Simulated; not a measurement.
Consider this model of molten Ga5Sb45. The frame is taken from the liquid, at a set temperature of 1150 K (mean kinetic temperature of the stretch 1096 K), run with the CHGNet potential and a short-range wall. The volume is set by the preparation, not predicted. It is a model cell: composition and starting density were chosen by hand, and all elements were melted together. Levels lie close to the Fermi energy in this frame, and no moments were tried. The stretch lasted under a few ps.

```xyz
50
Lattice="11.5103 0.0000 0.0000 0.0000 11.5103 0.0000 0.0000 0.0000 11.5103" Properties=species:S:1:pos:R:3 pbc="T T T"
Ga    11.0949     1.8840     3.5567
Ga    10.2141     1.0617     8.5433
Ga    11.3290     7.6345     3.3262
Ga     3.0582     4.9917     9.4858
Ga     6.9556     9.7961     3.5285
Sb     9.3493     9.7746    11.1103
Sb     8.2752     7.7051     5.5192
Sb     4.3783    11.1435     4.4409
Sb    11.1875     4.8354     3.3707
Sb     5.8897     4.8049     6.6427
Sb     8.0634     3.9304    10.9784
Sb     4.9079     2.8773     8.3950
Sb     1.4511     0.3271     6.0503
Sb     8.2504     6.2781     2.0979
Sb     2.0600     8.8055     0.1012
Sb    11.4182     3.4587     9.4037
Sb     8.3668     1.0091    10.2594
Sb     6.2476     9.4687     0.0460
Sb     6.3891     8.2391     8.4079
Sb     9.4039     5.0308     5.4354
Sb    11.1562     7.6785     9.9352
Sb     8.0146     2.7696     7.3653
Sb     1.8814     9.1276     4.8846
Sb    10.9351     8.5717     5.8683
Sb    11.4860     5.6701     7.6092
Sb     8.9824    10.2993     7.3886
Sb     9.6474     9.6449     2.4041
Sb     0.4821    10.5376     9.0158
Sb     2.8648     6.7714     7.7207
Sb    10.3834     5.3690     0.5109
Sb     3.5815     0.6130     0.2406
Sb     8.7098     0.8139     5.0762
Sb     2.4410     1.7487     9.5289
Sb     2.3476     4.4089     6.1423
Sb     8.9696     1.3176     1.8541
Sb     0.8389    10.7762     2.0351
Sb     3.5497     6.5689     0.2286
Sb     3.0164     6.5349     3.6229
Sb     3.8730     9.9622     9.8196
Sb     0.0331     1.2682     0.2919
Sb     4.6111     8.3732     5.6940
Sb    11.0815     2.4198     6.2111
Sb     5.3995     7.7603     2.4344
Sb     4.9660     2.9533     0.9199
Sb     6.8355     4.0215     3.0032
Sb     4.3902     2.5704     5.5252
Sb     7.7180     5.7623     9.1559
Sb     2.6931     3.1054     2.3878
Sb     5.8425     0.7358     2.3618
Sb     5.9357     0.0661     6.8993
```

Method: PBE-D3(BJ), scalar-relativistic without spin-orbit coupling (plane waves to 420 eV, PAW). Sampling: one k-point at (1/4, 1/4, 1/4); Fermi-Dirac width 0.1 eV; no spin polarisation. One k-point is coarse where levels lie close to the Fermi energy, as here: forces can move by some tenths of an eV/Å on a denser mesh.

Q: What static pressure (without the ions' kinetic part) does the frame have on this sampling and cutoff?

A: 0.86 GPa

Q: Which atoms bear the largest forces, and how large is the r.m.s. force component?

A: Sb44 (2.75 eV/Å along [0.43, 0.79, -0.43]), Sb47 (2.23 eV/Å along [0.10, 0.56, -0.82]), Sb11 (2.03 eV/Å along [-0.08, -0.59, 0.80]), Sb33 (1.96 eV/Å along [-0.71, 0.30, -0.64]), Sb37 (1.67 eV/Å along [0.43, -0.85, 0.30]), Sb49 (1.63 eV/Å along [0.90, -0.42, -0.14]), Ga4 (1.62 eV/Å along [0.04, -0.75, 0.66]), Sb23 (1.61 eV/Å along [0.80, 0.25, -0.54]). The r.m.s. component is 0.71 eV/Å.
